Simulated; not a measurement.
Consider the following.

```
ZnSnP2
1.0
   -2.71255     2.71255     5.64086
    2.71255    -2.71255     5.64086
    2.90931     2.90931    -5.64086
Zn Sn P
2 2 4
Cartesian
  0.09838   2.81093   2.79092
  0.00000   0.00000  -0.02952
  2.81093   0.09838   2.78732
  0.00000   0.00000   5.60775
  1.45709   1.31773  -1.37890
  1.45222   1.59158   4.26196
  1.49320  -1.35871   7.08239
  1.41611   4.26802   1.44153
```

No spin polarisation.

Level of theory: PBEsol, without spin-orbit coupling, earlier PAW set. Settings: 8×8×8 k-points, 0.05 eV Fermi–Dirac smearing.

Task: Predict the band gap, stress and valence-band top at Γ.

Result: Band gap: 0.42 eV
Stress (xx, yy, zz, yz, xz, xy; compression positive): (0.17, 0.17, -0.04, 0.00, 0.00, -3.75) GPa
Valence-band top at Γ (three highest levels, from the VBM): 0.00, -0.34, -0.53 eV

The cells carry an imposed strain or load. Whether these cells are dynamically stable was not tested. The cell was made from ZnSnP₂ in the chalcopyrite structure (space group I-42d, No. 122) by this change: tensor shear ε_xy = +3.50 %.
